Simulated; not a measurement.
Start of a relaxation of (Ga,In)P alloy cell GaInP2 (wurtzite start), prepared with a machine-learned potential:

```xyz
16
Lattice="8.0399 0.0000 0.0000 0.0000 6.9596 -0.0004 0.0000 -0.0004 6.5963" Properties=species:S:1:pos:R:3 pbc="T T T"
In     0.0000     2.2371     0.0220
Ga     4.0199     2.3312     0.0698
In     2.0961     5.8331     0.0171
In     5.9438     5.8331     0.0171
Ga     2.0919     1.1936     3.2957
Ga     5.9480     1.1936     3.2957
Ga     4.0199     4.5805     3.2882
In     0.0000     4.6448     3.2367
P      0.0000     2.1736     2.5679
P      4.0199     2.3392     2.4535
P      2.1403     5.8612     2.5563
P      5.8996     5.8612     2.5563
P      2.1445     1.2327     5.6924
P      5.8953     1.2327     5.6924
P      4.0199     4.4776     5.6722
P      0.0000     4.6487     5.7901
```

Calculation: PBE (plane waves to 420 eV, PAW). No spin–orbit coupling. Its k-point mesh 3×4×4, Fermi–Dirac width 0.01 eV.

Held fixed: nothing of the cell; free forces relaxed under 0.03 eV/Å.

### Question
What does it relax into, and how much energy is released?

### Answer
The energy falls by 0.089 eV, and the end has space group Pm, which the start had and the run cannot lower.

```xyz
16
Lattice="8.0989 0.0000 0.0000 0.0000 6.9991 -0.0001 0.0000 -0.0001 6.6416" Properties=species:S:1:pos:R:3 pbc="T T T"
In     0.0000     2.2905     0.0147
Ga     4.0494     2.3398    -0.0098
In     2.1067     5.8583     0.0100
In     5.9922     5.8583     0.0100
Ga     2.0984     1.1775     3.3247
Ga     6.0005     1.1775     3.3247
Ga     4.0494     4.6332     3.3159
In     0.0000     4.6590     3.3287
P      0.0000     2.1726     2.5868
P      4.0494     2.3623     2.4311
P      2.1424     5.8856     2.5769
P      5.9564     5.8856     2.5769
P      2.1427     1.2339     5.7302
P      5.9562     1.2339     5.7302
P      4.0494     4.5213     5.7135
P      0.0000     4.7029     5.8796
```
